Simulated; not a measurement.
Functionals compared on SiH3 on the 1x1 (100) surface of fcc Cu, one in a 2x2 cell, started at the site 'hollow Cu-Cu-Cu-Cu over Cu at depth 1.8 Å', in the program (plane waves, PAW). The structure was relaxed with PBE; the other rows are single points on it, each with its references at the same level. Cutoff 420 eV (500 eV for r2SCAN).

Slab: 20 atoms, 5.3 Å thick at the start under the adsorbate (thin: gaps and levels are the slab's own); k 6x6x1, smearing 0.1 eV, dipole-corrected; 8 atoms held, the rest relaxed; start symmetry kept, larger cells not searched; spin-polarised, no spin-orbit, no U, no dispersion correction. The starting moment vanished. At the end it is bonded to 4 Cu. In PBE it is, or lies within 0.03 eV of, the lowest of the starts that converged. These notes are the PBE run's. r2SCAN: The program's check for a lower electronic state was not made. Adsorption energies are against SiH4(g) − ½ H2(g). A negative adsorption energy means that the adsorbate is more stable on the surface than in its reference.

```csv
functional,adsorption energy (eV),work function of the top face (eV),change of the work function (eV),magnetic moment of the cell (μB),rough cost of the single point
PBE,-0.63,4.37,-0.18,0.00,–
RPBE,-0.20,4.30,-0.07,0.00,very roughly 8 core-minutes
r2SCAN,?,?,?,0.00,about 15 core-minutes (a rough figure)
```

Problem. Some entries are withheld; supply them.

Solution. 
- r2SCAN, adsorption energy (eV): -0.86
- r2SCAN, work function of the top face (eV): 4.41
- r2SCAN, change of the work function (eV): -0.13

The program is a quantum-chemistry and plane-wave code.
